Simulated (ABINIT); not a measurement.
How a calculation on TaS₂ (P-3m1, 3 atoms in the cell) responds to its settings

```xyz
3
Lattice="3.3007 0.0000 0.0000 -1.6503 2.8585 0.0000 0.0000 0.0000 6.0181" Properties=species:S:1:pos:R:3 pbc="T T T"
Ta     0.0000     0.0000     0.0000
S      1.6503     0.9528     4.5393
S      0.0000     1.9056     1.4788
```

Base run A: PBE, norm-conserving pseudopotentials (PseudoDojo nc-sr-05 PBE standard) (ABINIT 10.0.3), self-consistent single point.

Its settings: pseudos = [Ta.upf, S.upf]; ecut = 789 eV; ixc = 11; occopt = 3; tsmear = 0.1 eV; ngkpt = 8 8 4; nshiftk = 1; shiftk = 0 0 0; potentials = PseudoDojo nc-sr-05 PBE standard; nband = 18; kptopt = 1; nstep = 80; toldfe = 1e-09 Ha.

The starting cell comes from a database of computed structures (which also holds hypothetical and non-ambient phases and stackings), without a prior relaxation at this level. Its lattice was rescaled by a random factor within 2.5 % of one. Spin polarisation is off; with an odd number of electrons in the cell that forces a metal, and a magnetic state may lie lower. In the base run, with a pressure of about 12 GPa the cell is away from its equilibrium volume at this level. In the base run, forces exceed 1 eV/Å.

ΔF is the free energy per atom less that of run A. 

Run A gave: pressure (GPa) 12.09; largest force (eV/Å) 1.439; TS (meV/atom) 18.3.

Runs:
- B: tsmear = 0.002 eV
- C: tsmear = 0.01 eV
- D: tsmear = 0.025 eV
- E: tsmear = 0.05 eV
- F: tsmear = 0.15 eV
- G: tsmear = 0.2 eV
- H: tsmear = 0.3 eV
- I: tsmear = 0.5 eV
- J: tsmear = 0.8 eV

Q: What does run G change against A?

A: The free energy drops by 23.2 meV/atom, the pressure goes from 12.09 to 12.26 GPa and the largest force goes from 1.439 to 1.416 eV/Å.

Q: What does run I change against A?

A: The free energy goes down by 156 meV/atom, the pressure goes from 12.09 to 13.19 GPa and the largest force hardly changes (1.439 to 1.436 eV/Å).

Q: What does run H change against A?

A: The free energy goes down by 56.4 meV/atom, the pressure goes from 12.09 to 12.48 GPa and the largest force goes from 1.439 to 1.408 eV/Å.

```tsv
run	ΔF (meV/atom)	pressure (GPa)	largest force (eV/Å)	TS (meV/atom)
A	0.00	12.09	1.439	18.3
B	11.8	12.05	1.480	0.0
C	11.6	12.05	1.480	0.5
D	10.5	12.05	1.473	2.2
E	7.8	12.04	1.458	6.4
F	-10.4	12.17	1.425	34.9
G	-23.2	12.26	1.416	56.2
H	-56.4	12.48	1.408	115.0
I	-156.2	13.19	1.436	312.5
J	-411.7	15.15	1.602	877.4
```
